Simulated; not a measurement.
Subject: the formation energy of B2CO (P-4m2) from the elements. Reaction: 2 B (R-3m) + C (graphite) + 1/2 O2 (gas) → B2CO (P-4m2). Negative: the products are lower in energy. The value is per atom of the solid.

B2CO (P-4m2), 4 atoms in the cell; this is a structure built by hand that this text hasn't matched to a measured one, k-point mesh 12×12×10 on the run's own vectors.
```xyz
4
Lattice="2.6470 0.0000 0.0000 0.0000 2.6470 0.0000 0.0000 0.0000 3.6602" Properties=species:S:1:pos:R:3 pbc="T T T"
B      0.0000     1.3235     0.8357
B      1.3235     0.0000     2.8245
C      0.0000     0.0000     0.0000
O      1.3235     1.3235     1.8301
```

B (R-3m), 12 atoms in the cell, k-point mesh 8×8×8 on the run's own vectors. Conventional cell: a = 4.861 Å, b = 4.861 Å, c = 12.462 Å, α = 90.00°, β = 90.00°, γ = 120.00°.

C (graphite, P6₃/mmc), 4 atoms in the cell, k-point mesh 18×18×6 on the run's own vectors. Conventional cell: a = b = 2.4650 Å, c = 6.7419 Å, α = β = 90.00°, γ = 120.00°.

An isolated O2 molecule (triplet) in a box of 11 × 11 × 13 Å.

All numbers come from an electronic-structure code, plane waves with PAW, the program's default PAW set, cutoff 500 eV for r2SCAN+D4 and 420 eV for PBE+D3(BJ). The structures are at rest with PBE+D3(BJ); other levels are single points on them. Neutral cells; Fermi-Dirac smearing of at most 0.05 eV in the solids, energies taken to zero width. The lattices are those relaxed with PBE+D3(BJ), so at other levels the solids can be strained. Nuclei at rest; no vibrational terms. Cells are local rest points, mostly with their start's symmetry.

### Question
Give the value at the level r2SCAN+D4.

### Answer
-0.97 eV/atom, for 2 B (R-3m) + C (graphite) + 1/2 O2 (gas) → B2CO (P-4m2).
